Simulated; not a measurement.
**P, response to strain and stress**

Consider P in the black-P type structure (space group Cmce, No. 64; a = 3.302 Å, b = 10.691 Å, c = 4.467 Å). Axes: x, y, z lie along a, b, c of the conventional cell.

Atoms relax in every strained cell; under biaxial strain the out-of-plane vector relaxes, under stress the whole cell.

Level of theory: Kohn–Sham DFT with the r2SCAN+rVV10 functional, run with PAW and 500 eV plane waves, without spin-orbit coupling.

Notes on the quantities. band gap:  (uncertain: the edges found look like a band crossing or inverted bands).

```csv
change,pressure,band gap,volume per atom
base,0.0 GPa,under 0.05 eV,19.71 Å³
"biaxial strain −3.48 %, plane normal [001]",3.3 GPa,zero,18.75 Å³
"biaxial strain −0.56 %, plane normal [001]",0.5 GPa,zero,19.56 Å³
"biaxial strain +0.48 %, plane normal [001]",-0.4 GPa,under 0.05 eV,19.84 Å³
isotropic strain −1.65 %,2.4 GPa,zero,18.75 Å³
isotropic strain +1.08 %,-1.35 GPa,0.18 eV,20.36 Å³
uniaxial strain ε_yy = −2.24 %,[?],zero,19.27 Å³
uniaxial strain ε_zz = −1.95 %,0.66 GPa,under 0.05 eV,19.33 Å³
tensor shear ε_xy = −0.63 %,0.00 GPa,under 0.05 eV,19.71 Å³
tensor shear ε_yz = +0.69 %,0.01 GPa,under 0.05 eV,19.71 Å³
```

**Question.** Some entries are withheld; estimate them.

**Answer.** 
- uniaxial strain ε_yy = −2.24 %, pressure: 0.5 GPa

No symmetry-breaking start was tried, so stability is untested. Whether a small gap is open or closed can change with the level of theory.
